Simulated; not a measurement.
# Mg2Si, response to strain

Consider Mg$_{2}$Si (space group Fm-3m, No. 225; a = 6.364 Å). Axes: x, y, z lie along the cube axes.

Strains are applied to the cell and any free atomic positions relax; under biaxial strain the out-of-plane vector relaxes too; under stress the whole cell relaxes.

Levels (PAW, earlier PAW set): PBE (420 eV, no SOC); r2SCAN (500 eV, no SOC).

The base cell above is that of PBE; each level relaxes its own structures.

Notes on the quantities. energy relative to the base: free energy F.

```csv
case,"energy relative to the base, PBE","energy relative to the base, r2SCAN"
"biaxial strain −3.83 %, plane normal [001], relaxed out of plane",+27 meV/atom,+30 meV/atom
"biaxial strain +2.41 %, plane normal [001], relaxed out of plane",+9.6 meV/atom,+10 meV/atom
"biaxial strain −4.44 %, plane normal [110], relaxed out of plane",+37 meV/atom,…
"biaxial strain −2.74 %, plane normal [111], relaxed out of plane",+14 meV/atom,…
"biaxial strain −1.08 %, plane normal [111], relaxed out of plane",+2.0 meV/atom,+2.2 meV/atom
isotropic strain −0.74 %,+1.8 meV/atom,…
isotropic strain +3.99 %,+46 meV/atom,…
isotropic strain +5.93 %,+96 meV/atom,…
uniaxial strain ε_xx = +2.38 %,+4.3 meV/atom,+4.6 meV/atom
uniaxial strain ε_zz = +1.50 %,+1.7 meV/atom,+1.9 meV/atom
tensor shear ε_xy = +0.32 %,+0.1 meV/atom,+0.1 meV/atom
"uniaxial stress, 5 GPa tension along x",+17 meV/atom,…
```

What belongs in the blanks?


- biaxial strain −4.44 %, plane normal [110], relaxed out of plane, energy relative to the base, r2SCAN: +41 meV/atom
- biaxial strain −2.74 %, plane normal [111], relaxed out of plane, energy relative to the base, r2SCAN: +15 meV/atom
- isotropic strain −0.74 %, energy relative to the base, r2SCAN: +2.0 meV/atom
- isotropic strain +3.99 %, energy relative to the base, r2SCAN: +49 meV/atom
- isotropic strain +5.93 %, energy relative to the base, r2SCAN: +103 meV/atom
- uniaxial stress, 5 GPa tension along x, energy relative to the base, r2SCAN: +15 meV/atom

The two levels differ by at most about 6.5 meV/atom. Near ties aside, they put the cases in the same order.

A case with no gap was solved on a k-mesh chosen for an insulator, which is coarse for it. Beyond what the load breaks, stability against distortions was not tested. The final runs are not spin-polarised.
